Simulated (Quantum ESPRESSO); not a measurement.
Quantum ESPRESSO run on BaS2 (C2/c, 6 atoms in the cell): self-consistent single point.

Method: LDA (PZ), GBRV 1.5 ultrasoft (LDA) pseudopotentials (plane waves; Quantum ESPRESSO).

```xyz
6
Lattice="4.6857 -2.4037 0.0000 4.6857 2.4037 0.0000 -4.2692 0.0000 8.0413" Properties=species:S:1:pos:R:3 pbc="T T T"
Ba     3.6184     1.7190     2.0103
Ba     1.4838    -1.7190     6.0310
S     -1.0116    -0.7036     7.8776
S      6.1137     0.7036     0.1637
S      3.9791    -0.7036     4.1844
S      1.1230     0.7036     3.8569
```

Reference input (self-consistent single point, DFT, PBEsol, plane waves, GBRV 1.5 ultrasoft (PBESOL) pseudopotentials): ecutwfc = 40 Ry; ecutrho = 200 Ry; occupations = smearing; smearing = gauss; degauss = 0.00147 Ry; potentials = {Ba: ba_pbesol_v1.uspp.F.UPF, S: s_pbesol_v1.4.uspp.F.UPF}; K_POINTS = automatic 6 6 3 0 0 0; conv_thr = 1e-10 Ry; mixing_beta = 0.3. This run's input differs from it in these lines:

```diff
@@ -23,4 +23,4 @@
 ATOMIC_SPECIES
-Ba   137.3270  ba_pbesol_v1.uspp.F.UPF
-S     32.0600  s_pbesol_v1.4.uspp.F.UPF
+Ba   137.3270  ba_lda_v1.uspp.F.UPF
+S     32.0600  s_lda_v1.4.uspp.F.UPF
 ATOMIC_POSITIONS crystal
```

Output (repeated stretches shortened):

```
     Self-consistent Calculation

     iteration #  1     ecut=    40.00 Ry     beta= 0.30

     Threshold (ethr) on eigenvalues was too large:
     Diagonalizing with lowered threshold

     negative rho (up, down):  1.929E-01 0.000E+00

     total energy              =    -237.69456072 Ry
     estimated scf accuracy    <       0.15794091 Ry

     iteration #  2     ecut=    40.00 Ry     beta= 0.30

     negative rho (up, down):  1.863E-01 0.000E+00

     total energy              =    -237.68803552 Ry
     estimated scf accuracy    <       0.04913831 Ry

     iteration #  3     ecut=    40.00 Ry     beta= 0.30

     negative rho (up, down):  1.834E-01 0.000E+00

     total energy              =    -237.69645461 Ry
     estimated scf accuracy    <       0.00977338 Ry

   [... 11 blocks of this kind left out ...]

     iteration # 15     ecut=    40.00 Ry     beta= 0.30

     negative rho (up, down):  1.808E-01 0.000E+00

     total energy              =    -237.69961316 Ry
     estimated scf accuracy    <          2.4E-10 Ry

     iteration # 16     ecut=    40.00 Ry     beta= 0.30

     negative rho (up, down):  1.808E-01 0.000E+00
     End of self-consistent calculation

     the Fermi energy is     6.1763 ev

!    total energy              =    -237.69961316 Ry
     estimated scf accuracy    <          3.2E-12 Ry
     smearing contrib. (-TS)   =      -0.00000000 Ry
     internal energy E=F+TS    =    -237.69961316 Ry

     convergence has been achieved in  16 iterations

     negative rho (up, down):  1.808E-01 0.000E+00

     Forces acting on atoms (cartesian axes, Ry/au):

     atom    1 type  1   force =     0.00000000    0.00113599    0.00000000
     atom    2 type  1   force =     0.00000000   -0.00113599    0.00000000
     atom    3 type  2   force =     0.00461814    0.00354996   -0.00037488
     atom    4 type  2   force =    -0.00461814   -0.00354996    0.00037488
     atom    5 type  2   force =    -0.00461814    0.00354996    0.00037488
   [... lines left out ...]
     Total force =     0.011784     Total SCF correction =     0.000001
   [... lines left out ...]

     negative rho (up, down):  1.808E-01 0.000E+00
          total   stress  (Ry/bohr**3)                   (kbar)     P=      -32.53
  -0.00022659   0.00000000  -0.00001715          -33.33        0.00       -2.52
   0.00000000  -0.00021166   0.00000000            0.00      -31.14        0.00
  -0.00001715   0.00000000  -0.00022509           -2.52        0.00      -33.11

   JOB DONE.
```

The run converged in 16 iterations. Against the reference run the pressure goes from -1.90 to -3.25 GPa, the largest force goes from 0.189 to 0.150 eV/Å and the gap on the mesh goes from 1.586 to 1.534 eV.

The starting cell comes from a database of computed structures (which also holds hypothetical and non-ambient phases and stackings), without a prior relaxation at this level. With a pressure of about -3 GPa the cell is away from its equilibrium volume at this level.

Cost on one core of a shared machine: roughly 2 min.
